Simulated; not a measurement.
Functionals compared on a Au slab with (111) faces (9 atoms a cell, 9 planes), at the in-plane lattice given, in the program (plane waves, PAW). The structure was relaxed with PBE; the other rows are single points on it. Cutoff 420 eV (500 eV for r2SCAN).

End structure:

```xyz
9
Lattice="2.8850 0.0000 0.0000 1.4425 2.4985 0.0000 0.0000 0.0000 36.0000" Properties=species:S:1:pos:R:3 pbc="T T T"
Au     1.4425     0.8328     7.5426
Au     2.8850     1.6657    10.0536
Au     0.0000     0.0000    12.5096
Au     1.4425     0.8328    14.9603
Au     2.8850     1.6657    17.4224
Au     0.0000     0.0000    19.8844
Au     1.4425     0.8328    22.3351
Au     2.8850     1.6657    24.7911
Au     0.0000     0.0000    27.3021
```

Slab: 9 atoms; k 12x12x1, smearing 0.1 eV, dipole-corrected; all atoms relaxed; start symmetry kept, larger cells not searched; no spin, no spin-orbit, no U.

```tsv
functional	work function of the top face (eV)	rough cost of the single point
PBE	5.23	–
r2SCAN	?	very roughly 80 core-seconds
```

### Question
Complete the blanks.

### Answer

- r2SCAN, work function of the top face (eV): 5.25

The program is a code for electronic structure.
